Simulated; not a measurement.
A self-consistent single point of a (001) slab of Y (cut from a parent of space group no. 194; 4 atoms in the cell) with the unnamed code.

Level of theory: PBE (plane waves, PAW; the unnamed code).

```xyz
4
Lattice="3.6391 0.0000 0.0000 -1.8195 3.1515 0.0000 0.0000 0.0000 22.5692" Properties=species:S:1:pos:R:3 pbc="T T T"
Y      1.8195     1.0505     9.8564
Y      0.0000     2.1010     7.0000
Y      1.8195     1.0505    15.5692
Y      0.0000     2.1010    12.7128
```

Reference input (self-consistent single point, DFT, PBE, plane waves, default PAW files): basis.ecutwfc = 420 eV; kpoints.mp_grid.grid = 10 10 1; hamiltonian.xc = pbe; hamiltonian.pseudopotentials = {kind: paw} (the program's default PAW files); scf.occupations.method = gaussian; scf.occupations.width = 0.1 eV. This run's input differs from it in these lines:

Unnamed-code input:
```diff
@@ -11,3 +11,3 @@
 basis:
-  ecutwfc: 420.0
+  ecutwfc: 295.0
 kpoints:
```

Log, with long lists cut:

```
SCF iter   1: F=—  HF=-15393.218132 eV  |F-HF|=—  |Δ(HF+E_count)|=         —  Δρ=2.85e-3  dr2=2.59e-1  ethr=1.77e-3  ⟨swp⟩=7.4  Hψ=1589  notcnv=0
all-band conjugate gradients solve this SCF's bands
preconditioner: auto → LDOS
SCF iter   2: F=—  HF=-15393.211341 eV  |F-HF|=—  |Δ(HF+E_count)|=   6.79e-3  Δρ=1.06e-3  dr2=5.81e-3  ethr=5.90e-4  ⟨swp⟩=1.0  Hψ=490  notcnv=0
   [... lines left out ...]
SCF iter   5: F=—  HF=-15393.211797 eV  |F-HF|=—  |Δ(HF+E_count)|=   1.62e-5  Δρ=5.28e-5  dr2=7.05e-5  ethr=1.55e-6  ⟨swp⟩=1.0  Hψ=376  notcnv=0
SCF iter   6: F=—  HF=-15393.211937 eV  |F-HF|=—  |Δ(HF+E_count)|=   1.40e-4  Δρ=1.59e-5  dr2=4.41e-6  ethr=1.60e-7  ⟨swp⟩=1.5  Hψ=390  notcnv=0
SCF iter   7: F=—  HF=-15393.211938 eV  |F-HF|=—  |Δ(HF+E_count)|=   9.52e-7  Δρ=5.98e-6  dr2=1.80e-7  ethr=1.00e-8  ⟨swp⟩=2.0  Hψ=433  notcnv=0
SCF iter   8: F=-15393.211938 eV  HF=-15393.211938 eV  |F-HF|=6.06e-8  |Δ(HF+E_count)|=   3.15e-8  Δρ=2.44e-6  dr2=9.19e-8  ethr=2.27e-10  ⟨swp⟩=7.0  Hψ=1537  notcnv=0
SCF 1 converged in 8 iterations: F = -15393.211938 eV  dr2 = 9.19e-8
Free energy (F): -15393.211938 eV
Internal energy: -15393.159087 eV  (E = F + TS)
E sigma→0 (E₀):  -15393.185512 eV
Entropy (-TS):   -0.052851 eV (-13.213 meV/atom)
Fermi energy:    3.294974 eV
--- Forces (eV/Å), atoms counted from 1 ---
  atom   1  Y     -0.00000000     0.00000000    -0.18377285
  atom   2  Y      0.00000000    -0.00000000     0.14411500
  atom   3  Y     -0.00000000     0.00000000    -0.14411500
  atom   4  Y      0.00000000    -0.00000000     0.18377285
--- Stress (GPa, compression-positive) ---
       -0.764129      -0.000000      -0.000000
       -0.000000      -0.764129       0.000000
       -0.000000      -0.000000      -0.435001
  P = ⅓ Tr σ = -0.6544 GPa (-6.544 kbar)
  The stress holds the Pulay correction. Without it, at fixed plane waves, as pw.x and ABINIT print it: P = -0.8697 GPa
```

The run converged in 8 iterations. Against the reference run the free energy rises by 7.9 meV/atom and the largest force stays at 0.184 eV/Å.

The starting cell has typed, rounded lattice constants, without a prior relaxation at this level. The slab is cut from that crystal, and its faces are unrelaxed. Its lattice was rescaled by up to half a per cent. The cutoff lies below the one recommended for these files.
